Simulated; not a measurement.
BiOF (P4/nmm, No. 129), treated with PBEsol (PAW).

Settings: plane-wave cutoff 500 eV, 10×10×6 k mesh (along the axes of the cell as run), Fermi–Dirac smearing 0.05 eV, scalar-relativistic PAW data made under PBE.

Computed at the level's own relaxed cell.

### Question
Estimate the equilibrium volume per atom, equilibrium lattice constant a, lattice parameter c and band gap that the calculation returns.

### Answer

- equilibrium volume per atom: 14.34 Å³/atom
- equilibrium lattice constant a: 3.736 Å
- lattice parameter c: 6.164 Å
- band gap: 3.17 eV (on the SCF k mesh)

Note: the cell comes from a level without a dispersion term, which matters for the spacing of layers, chains or molecules.

Spin–orbit coupling is not included; with these elements it can move the gap by several tenths of an eV or more.

The computed numbers hold no vibrational or temperature effects.

The result took about 80 core-seconds (a rough figure).
